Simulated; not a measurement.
Start of a relaxation of TaSe2 on TaSe2 on TaSe2 on TaSe2 (TaSe2 trigonal-prismatic (1H); facing Se atop Se, which symmetry holds and which is mostly a maximum against sliding):

```xyz
12
Lattice="3.4374 0.0000 0.0000 -1.7187 2.9769 0.0000 0.0000 0.0000 40.7400" Properties=species:S:1:pos:R:3 pbc="T T T"
Se     1.7187     0.9923     9.0000
Ta     0.0000     1.9846    10.6800
Se     1.7187     0.9923    12.3600
Se     1.7187     0.9923    15.4600
Ta     0.0000     1.9846    17.1400
Se     1.7187     0.9923    18.8200
Se     1.7187     0.9923    21.9200
Ta     0.0000     1.9846    23.6000
Se     1.7187     0.9923    25.2800
Se     1.7187     0.9923    28.3800
Ta     0.0000     1.9846    30.0600
Se     1.7187     0.9923    31.7400
```

The numbers are results of PBE+D3(BJ) (plane waves to 420 eV, PAW), not measurements. No spin–orbit coupling; the runs are not spin-polarised. Its k-point mesh 15×15×1, Fermi–Dirac width 0.05 eV. A dipole correction is on.

Held fixed: the whole cell; free forces relaxed under 0.012 eV/Å.

What does it relax into, and how much energy is released?

The energy falls by 0.165 eV, and the end has space group P-6m2, which the start had and the run cannot lower; the largest move of an atom within the cell is 0.544 Å (Se3).

```xyz
12
Lattice="3.4374 0.0000 0.0000 -1.7187 2.9769 0.0000 0.0000 0.0000 40.7400" Properties=species:S:1:pos:R:3 pbc="T T T"
Se     1.7187     0.9923     8.4575
Ta     0.0000     1.9846    10.1456
Se     1.7187     0.9923    11.8160
Se     1.7187     0.9923    15.2827
Ta     0.0000     1.9846    16.9602
Se     1.7187     0.9923    18.6364
Se     1.7187     0.9923    22.1036
Ta     0.0000     1.9846    23.7798
Se     1.7187     0.9923    25.4573
Se     1.7187     0.9923    28.9240
Ta     0.0000     1.9846    30.5944
Se     1.7187     0.9923    32.2825
```
